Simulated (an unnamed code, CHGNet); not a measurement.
**Equilibrium volume per atom of HfO2 (P4₂/nmc, No. 137; high-temperature phase) at several levels of theory**

No measured value is used here.

```
level (code)            value (Å³/atom)
----------------------  ---------------
CHGNet-r²SCAN (CHGNet)            10.98
LDA (unnamed code)                      10.64
PBE (unnamed code)                      11.40
PBEsol (unnamed code)                   10.95
PBE-D3(BJ) (unnamed code)               11.18
PBE-D4 (unnamed code)                       ?
r²SCAN (unnamed code)                       ?
r²SCAN-D4 (unnamed code)                    ?
r²SCAN+rVV10 (unnamed code)             10.99
```

Question: Complete the blanks.

Answer: 
- PBE-D4 (unnamed code), value (Å³/atom): 11.21
- r²SCAN (unnamed code), value (Å³/atom): 11.09
- r²SCAN-D4 (unnamed code), value (Å³/atom): 11.03

Density-functional levels without +SOC have no spin–orbit coupling. CHGNet-r²SCAN, LDA, PBE, PBEsol, PBE-D3(BJ), PBE-D4, r²SCAN, r²SCAN-D4, r²SCAN+rVV10: the relaxation could not lower the start's symmetry, so the cell can be a saddle point above a distorted one. The unnamed code's density-functional and Hartree–Fock values are scalar-relativistic unless marked +SOC, with PAW data made under PBE.

Machine-learned potentials (CHGNet-r²SCAN) are trained on DFT data, which may include these solids.
